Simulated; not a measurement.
KCl: uniaxial strain ε_zz = +1.00 %

Base system: KCl in the rock salt structure (space group Fm-3m, No. 225; a = 6.2427 Å). Axes: x, y, z lie along the cube axes.

It is then changed as follows: uniaxial strain ε_zz = +1.00 %, all other strain components held at zero, atoms relaxed at fixed cell.

All numbers come from PBEsol, no spin-orbit coupling. k-mesh 9×9×9 (Γ-centred); smearing 0.05 eV (Fermi–Dirac).

```csv
quantity,base,changed,shift
volume per atom,30.41 Å³,30.71 Å³,+0.30 Å³
space group,Fm-3m (No. 225),I4/mmm (No. 139),–
shortest interatomic distance,3.121 Å,3.121 Å,0.000 Å
energy relative to the base (free energy F),0 meV/atom,+0.4 meV/atom,+0.4 meV/atom
"pressure (mean of the normal stresses, compression positive)",0.01 GPa,-0.16 GPa,-0.17 GPa
band gap,5.10 eV,5.07 eV,-0.03 eV
gap character,direct at Γ,direct at Γ,–
electron mass,0.43 mₑ (at Γ),0.44 mₑ (at Γ),–
"valence-band top at Γ (three highest levels, from the VBM)","0.00, 0.00, 0.00 eV","0.00, 0.00, -0.01 eV",–
"valley order (the lowest conduction-band minima on the path, energy above the VBM, named in the base's zone)",Γ 5.10 eV; X along ⟨100⟩ 6.37 eV,Γ 5.07 eV; X along [100] 6.37 eV; X along [001] 6.39 eV,–
"stress (xx, yy, zz, yz, xz, xy; compression positive)",–,"(-0.05, -0.05, -0.39, 0.00, 0.00, 0.00) GPa",–
```

Final structure:

```xyz
2
Lattice="0.0000 3.1214 3.1526 3.1214 0.0000 3.1526 3.1214 3.1214 0.0000" Properties=species:S:1:pos:R:3 pbc="T T T"
K      0.0000     0.0000     0.0000
Cl     3.1214     3.1214     3.1526
```

Effective masses come from finite differences of ±0.01 Å⁻¹. No phonon test of stability was made. k-point labels follow each cell's own Brillouin zone.
